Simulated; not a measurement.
**Cubic perovskite PbTiO₃ (cubic high-temperature phase): band gap by level of theory**

No measured value is used here.

```csv
level (code),value (eV),cell (Å³/atom)
LDA,…,11.72
LDA+SOC,1.53,12.14
PBE,1.66,12.48
PBE+SOC,1.62,12.48
PBEsol,1.57,12.04
PBEsol+SOC,1.53,12.04
RPBE,1.66,12.14
r²SCAN,…,12.19
r²SCAN+SOC,…,12.18
HSE06,2.72,12.07
HSE06+SOC,2.69 (indirect),12.14
```

Problem. Complete the blanks.

Solution. 
- LDA, value (eV): 1.51
- r²SCAN, value (eV): 1.92
- r²SCAN+SOC, value (eV): 1.88

Computed values are for a static lattice. Levels without +SOC have no spin–orbit coupling; where heavier elements are present it shifts gaps, mostly down, and can invert bands.  LDA, PBE, PBE+SOC, PBEsol, PBEsol+SOC, r²SCAN, r²SCAN+SOC, HSE06: the relaxation could not lower the start's symmetry, so the cell can be a saddle point above a distorted one. Values are at the level's own equilibrium cell; LDA+SOC at a fixed cell, not relaxed at this level and not confirmed as the measured one; RPBE at a fixed cell, not relaxed at this level and not confirmed as the measured one; HSE06+SOC at a fixed cell, not relaxed at this level and not confirmed as the measured one. Cutoffs and k meshes differ between the levels. The program's density-functional and Hartree–Fock values are scalar-relativistic unless marked +SOC, with PAW data made under PBE.
